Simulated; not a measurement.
Surface: Si(111) 1x1 surface, 6 top atoms, 3 bilayers, bottom bilayer H-capped and fixed, every top atom capped by H; cell 11.5 x 6.6 Å; two neighbouring H replaced by SH; about 7 Å thick over the host's atoms, 18 atoms held. Computed with PBE-D3(BJ) (plane waves to 420 eV, PAW). k mesh 1 x 2 x 1. The slab states were run without spin polarisation. Slab thickness, cell and mesh are as stated and are not converged limits. All energies are electronic energies at 0 K, without vibrations. Each state was relaxed from one prepared geometry.

End state of this step: TMG exchanges a ligand with a surface S-H group and alkane forms. Atoms near the product:

```csv
atom,x (Å),y (Å),z (Å)
H(29),3.860,0.047,11.016
H(44),7.642,0.162,10.992
S(46),5.390,-3.618,11.633
H(47),3.987,0.649,13.724
S(48),1.823,-3.176,11.678
Ga(a0),6.748,-2.807,13.218
C(a1),4.672,-0.205,13.767
H(a2),5.547,0.032,13.147
H(a3),4.162,-1.089,13.368
H(a4),4.977,-0.381,14.806
C(a5),6.061,-3.484,14.935
H(a6),4.970,-3.584,14.905
H(a7),6.489,-4.478,15.127
H(a8),6.348,-2.819,15.759
C(a9),8.374,-1.733,13.009
H(a10),8.651,-1.553,11.969
H(a11),8.216,-0.768,13.511
H(a12),9.198,-2.249,13.520
```

**Question.** What energy does it take to move CH4 into the gas, one a cell, with the surface relaxed behind it, and what are its closest contacts before it leaves?

**Answer.** 0.24 eV. Its closest contacts to the rest of the cell: H(a3)...H(29) 2.63 Å, H(a2)...H(29) 2.72 Å, H(47)...H(29) 2.78 Å.

Here TMG is trimethylgallium.
